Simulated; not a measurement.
# Response to strain in WC

Start from WC (space group P-6m2, No. 187; relaxed with 0.1 eV smearing).

```yaml
crystal:
  lattice:
    - [2.89911, 0.00000, 0.00000]
    - [-1.44955, 2.51070, 0.00000]
    - [0.00000, 0.00000, 2.82680]
  atoms:
    - { symbol: W, position: [0.00000, 0.00000, 0.00000] }
    - { symbol: C, position: [0.33333, 0.66667, 0.50000] }
```

Cartesian axes are those of the cell as printed.

Strains are applied to the cell and any free atomic positions relax.

Computed with an electronic-structure code, PBEsol, PAW, cutoff 420 eV, spin-orbit coupling left out.

Candidates:
(a) tensor shear ε_xz = +2.00 %
(b) tensor shear ε_xz = +1.43 %
(c) tensor shear ε_xz = +0.57 %
(d) tensor shear ε_xz = +1.14 %

Notes on the quantities. energy relative to the base: free energy F.

Q: Order them by energy relative to the base, lowest first.

A: (c) tensor shear ε_xz = +0.57 % (+1.3 meV/atom), (d) tensor shear ε_xz = +1.14 % (+5.3 meV/atom), (b) tensor shear ε_xz = +1.43 % (+8.4 meV/atom), (a) tensor shear ε_xz = +2.00 % (+16 meV/atom)

No phonon test of stability was made. All final runs are without spin polarisation.
